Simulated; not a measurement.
# Pressure series in LiOsO3

The parent structure is LiOsO3 (space group R3c, No. 161; a = 5.030 Å, c = 13.219 Å (hexagonal axes)).

Cell and atoms are relaxed at each pressure.

Computed with PBEsol (PAW; 420 eV plane waves; without spin-orbit coupling).

```tsv
P (GPa)	V (Å³/atom)
-2.00	9.769
-0.99	9.710
0.30	9.638
0.69	9.615
1.50	9.570
3.00	9.490
5.00	9.387
7.50	9.266
10.00	9.151
```

Problem. Fit a third-order Birch–Murnaghan equation of state.

Solution. Least squares on P(V) = (3B₀/2)[(V₀/V)^(7/3) − (V₀/V)^(5/3)]·[1 + (3/4)(B₀′ − 4)((V₀/V)^(2/3) − 1)] gives V₀ = 9.65 Å³/atom, B₀ = 171 GPa and B₀′ = 3.5.

Relaxations keep the symmetry of their start, so a distortion to a lower symmetry or another phase is not found. Starting moments died away in a run here; a magnetic solution may still exist. No Hubbard U is applied, and the spin state is the run's own (LiOsO3 without spin polarisation); the real material is a polar metal in which no magnetic order has been observed.
